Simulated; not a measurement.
SiC (zinc blende, 3C), cut as [110] wire, round, centred on bond, 0.78 nm across, its surface passivated with hydrogen (C7H8Si7 per period) and holding one Si–Si and one C–C dimer per period; geometry relaxed with PBE. The relaxation kept the symmetry of its start, so a lower minimum of less symmetry isn't excluded. The period along the axis is held at the bulk value. With PBE the gap on the k-mesh of the run is 1.75 eV. k-points: Γ-centred 1×1×8 mesh; occupations: Fermi-Dirac, 0.020 eV; spin polarisation not allowed. Spin-orbit coupling is left out.

### Question
What gap does HSE06 give on the same geometry and mesh?

### Answer
2.70 eV, wider by 0.95 eV.
